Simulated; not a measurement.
Unnamed-code run on ZnS (P6_3mc, 8 atoms in the cell): self-consistent single point.

Computed with PBEsol, PAW files made with PBE (plane waves; the unnamed code).

```xyz
8
Lattice="3.8082 0.0000 0.0000 -1.9041 3.2980 0.0000 0.0000 0.0000 12.4501" Properties=species:S:1:pos:R:3 pbc="T T T"
Zn     1.9041     1.0993     9.3367
Zn     0.0000     2.1987     3.1117
Zn     0.0000     0.0000     6.2251
Zn     0.0000     0.0000     0.0000
S      1.9041     1.0993    11.6748
S      0.0000     2.1987     5.4498
S      0.0000     0.0000     8.5575
S      0.0000     0.0000     2.3324
```

Reference input (self-consistent single point, DFT, PBE, plane waves, PAW files): kpoints.mp_grid.grid = 7 7 2; hamiltonian.xc = pbe; hamiltonian.pseudopotentials = {kind: paw} (the program's default PAW files); scf.occupations.method = fixed. This run's input differs from it in these lines:

Unnamed-code input:
```diff
@@ -17,3 +17,3 @@
 hamiltonian:
-  xc: pbe
+  xc: pbesol
   pseudopotentials: { paw: { folder: ./paw }, kind: paw }
```

The program printed (abridged):

```
SCF iter   1: F=—  HF=-16670.083768 eV  |F-HF|=—  |Δ(HF+E_count)|=         —  Δρ=3.84e-2  dr2=1.31e0  ethr=3.10e-3  ⟨swp⟩=5.0  Hψ=2888  notcnv=0  defer=68
all-band conjugate gradients solve this SCF's bands
preconditioner: auto → Resta (q_TF=auto, 2.397 Å⁻¹)
SCF iter   2: F=—  HF=-16669.803604 eV  |F-HF|=—  |Δ(HF+E_count)|=   2.80e-1  Δρ=1.57e-2  dr2=2.89e-1  ethr=1.83e-3  ⟨swp⟩=2.0  Hψ=1317  notcnv=0  defer=96
   [... lines left out ...]
SCF iter   7: F=—  HF=-16669.741345 eV  |F-HF|=—  |Δ(HF+E_count)|=   1.19e-4  Δρ=1.77e-4  dr2=2.39e-5  ethr=1.61e-7  ⟨swp⟩=2.0  Hψ=1224  notcnv=0  defer=90
SCF iter   8: F=—  HF=-16669.741327 eV  |F-HF|=—  |Δ(HF+E_count)|=   1.76e-5  Δρ=6.30e-5  dr2=2.73e-6  ethr=3.32e-8  ⟨swp⟩=2.0  Hψ=1178  notcnv=0  defer=57
SCF iter   9: F=—  HF=-16669.741329 eV  |F-HF|=—  |Δ(HF+E_count)|=   1.96e-6  Δρ=1.34e-5  dr2=2.18e-7  ethr=3.80e-9  ⟨swp⟩=2.0  Hψ=1171  notcnv=0  defer=55
SCF iter  10: F=-16669.741329 eV  HF=-16669.741329 eV  |F-HF|=6.02e-9  |Δ(HF+E_count)|=   2.70e-7  Δρ=3.92e-6  dr2=1.75e-8  ethr=1.39e-10  ⟨swp⟩=15.5  Hψ=4618  notcnv=0
SCF 1 converged in 10 iterations: F = -16669.741329 eV  dr2 = 1.75e-8
Free energy (F): -16669.741329 eV
Internal energy: -16669.741329 eV  (E = F + TS)
E sigma→0 (E₀):  -16669.741329 eV
Fermi energy:    5.797826 eV
--- Forces (eV/Å), atoms counted from 1 ---
  atom   1  Zn     0.00000000    -0.00000000     0.00933740
  atom   2  Zn     0.00000000     0.00000000     0.00933740
  atom   3  Zn     0.00000000    -0.00000000     0.00784410
  atom   4  Zn    -0.00000000     0.00000000     0.00784410
  atom   5  S      0.00000000    -0.00000000    -0.01092210
  atom   6  S      0.00000000     0.00000000    -0.01092210
  atom   7  S     -0.00000000     0.00000000    -0.00626393
  atom   8  S      0.00000000    -0.00000000    -0.00626393
--- Stress (GPa, compression-positive) ---
       -1.293570       0.000000      -0.000000
        0.000000      -1.293570       0.000000
        0.000000      -0.000000      -1.239353
  P = ⅓ Tr σ = -1.2755 GPa (-12.755 kbar)
  The stress holds the Pulay correction. Without it, at fixed plane waves, as pw.x and ABINIT print it: P = -1.3454 GPa
```

The run converged in 10 iterations. Against the reference run the pressure goes from 2.35 to -1.28 GPa, the largest force moves little (0.013 to 0.011 eV/Å) and the gap on the mesh goes from 2.185 to 2.047 eV.

The starting cell comes from a database of computed structures (which also holds hypothetical and non-ambient phases and stackings), without a prior relaxation at this level. Its lattice was rescaled by a random factor within 2.5 % of one. The unnamed code's pressure includes its estimate of the finite-basis (Pulay) stress.
